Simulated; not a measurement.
Consider the following.

End structure of a constructed model of the (111) surface of silicon, 2x2 Si adatom at H3 (bottom of the slab: 4 F on 4 bottom sites):

```yaml
crystal:
  lattice:
    - [7.73575, 0.00000, 0.00000]
    - [-3.86787, 6.69935, 0.00000]
    - [0.00000, 0.00000, 29.00000]
  atoms:
    - { symbol: Si, position: [0.00000, 0.00000, 0.33658] }
    - { symbol: Si, position: [0.50000, 0.00000, 0.33658] }
    - { symbol: Si, position: [0.00000, 0.50000, 0.33658] }
    - { symbol: Si, position: [0.50000, 0.50000, 0.33658] }
    - { symbol: Si, position: [0.16667, 0.33333, 0.36381] }
    - { symbol: Si, position: [0.66667, 0.33333, 0.36381] }
    - { symbol: Si, position: [0.16667, 0.83333, 0.36381] }
    - { symbol: Si, position: [0.66667, 0.83333, 0.36381] }
    - { symbol: Si, position: [0.16662, 0.33338, 0.44509] }
    - { symbol: Si, position: [0.66677, 0.33338, 0.44509] }
    - { symbol: Si, position: [0.16662, 0.83323, 0.44509] }
    - { symbol: Si, position: [0.66667, 0.83333, 0.44636] }
    - { symbol: Si, position: [0.33333, 0.16667, 0.47191] }
    - { symbol: Si, position: [0.83486, 0.16972, 0.47296] }
    - { symbol: Si, position: [0.33028, 0.66514, 0.47296] }
    - { symbol: Si, position: [0.83486, 0.66514, 0.47296] }
    - { symbol: Si, position: [0.33333, 0.16667, 0.55317] }
    - { symbol: Si, position: [0.83598, 0.17195, 0.55479] }
    - { symbol: Si, position: [0.32805, 0.66402, 0.55479] }
    - { symbol: Si, position: [0.83598, 0.66402, 0.55479] }
    - { symbol: Si, position: [0.99979, 0.99990, 0.57914] }
    - { symbol: Si, position: [0.50010, 0.99990, 0.57914] }
    - { symbol: Si, position: [0.00000, 0.50000, 0.58797] }
    - { symbol: Si, position: [0.50010, 0.50021, 0.57914] }
    - { symbol: Si, position: [0.97892, 0.98946, 0.65984] }
    - { symbol: Si, position: [0.51054, 0.98946, 0.65984] }
    - { symbol: Si, position: [0.00000, 0.50000, 0.67451] }
    - { symbol: Si, position: [0.51054, 0.52108, 0.65984] }
    - { symbol: Si, position: [0.17766, 0.32234, 0.68727] }
    - { symbol: Si, position: [0.64468, 0.32234, 0.68727] }
    - { symbol: Si, position: [0.17766, 0.85532, 0.68727] }
    - { symbol: Si, position: [0.66667, 0.83333, 0.70005] }
    - { symbol: F, position: [0.99961, 0.99980, 0.28076] }
    - { symbol: F, position: [0.50020, 0.99980, 0.28076] }
    - { symbol: F, position: [0.00000, 0.50000, 0.28075] }
    - { symbol: F, position: [0.50020, 0.50039, 0.28076] }
    - { symbol: Si, position: [0.33333, 0.16667, 0.73055] }
```

Set-up: 37 atoms, 12.8 Å thick at the start with caps and adatoms (thin: gaps and levels are the slab's own); mesh 4x4x1; 0.025 eV smearing; dipole correction on; single point; on the structure that PBE left under its start's symmetry; no spin (no spin-polarised run to compare, though such a face may carry moments), no spin-orbit, no U. The slab shows no gap over 0.04 eV on its mesh. In PBE it lies 0.09 eV a 1x1 cell over the lowest computed structure of the same composition (2x2 Si adatom at T4).

Q: What work function of the top face does r2SCAN, at the PBE geometry run with an electronic-structure code give?

A: 4.94 eV
